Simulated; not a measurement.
By hand: formation energy of CoC6 (Amm2) from the elements

We look at the formation energy of CoC6 (Amm2) from the elements. Reaction: Co (hcp) + 6 C (graphite) → CoC6 (Amm2). A negative value means that the right-hand side lies lower. The value is per atom of the solid.

CoC6 (Amm2), 7 atoms in the cell; this is a structure built by hand that this text hasn't matched to a measured one; spin state with PBE: net moment 1.0 μB a cell. Conventional cell: a = 3.491 Å, b = 7.483 Å, c = 4.346 Å, α = 90.00°, β = 90.00°, γ = 90.00°.

Co (hcp, P6₃/mmc), 2 atoms in the cell; spin state with PBE: parallel moments, net moment 3.2 μB a cell.

Method: PAW, neutral cells at 0 K with nuclei at rest, on structures from PBE+D3(BJ). The program runs with its default PAW set. Other levels take these structures. The lattices are those relaxed with PBE+D3(BJ), so at other levels the solids can be strained, which adds to the spread. A dispersion term (D3(BJ), or D4 for r2SCAN) was computed beside these levels and is taken off wherever the name lacks it. Spin states are those reached from the starting moments, not proven ground states. Where moments are parallel, another order may lie lower. The state moves with the level: Co (hcp) has a net moment of 3.5 μB with r2SCAN and 3.2 μB with PBE.

Total energies of the cells in eV, at zero smearing width. They compare only within one column; the weights balance every element.

```
cell          atoms  weight        r2SCAN        PBEsol
------------  -----  ------  ------------  ------------
CoC6 (Amm2)       7      +2   -6638.56127   -6570.43431
Co (hcp)          2      −1  -10263.05322  -10185.97963
C (graphite)      4      −3   -1006.66207    -986.75221
```

r2SCAN: 2 × (-6638.56127) − (-10263.05322) − 3 × (-1006.66207) = 5.917 eV; dividing by 14 atoms gives 0.42 eV/atom.

PBEsol: 2 × (-6570.43431) − (-10185.97963) − 3 × (-986.75221) = 5.368 eV; dividing by 14 atoms gives 0.38 eV/atom.

What follows from the r2SCAN value: A formula unit of CoC6 has 7 atoms, so it forms with 0.4226 × 7 = 2.958 eV, or 285.4 kJ/mol at 96.485 kJ/mol per eV.
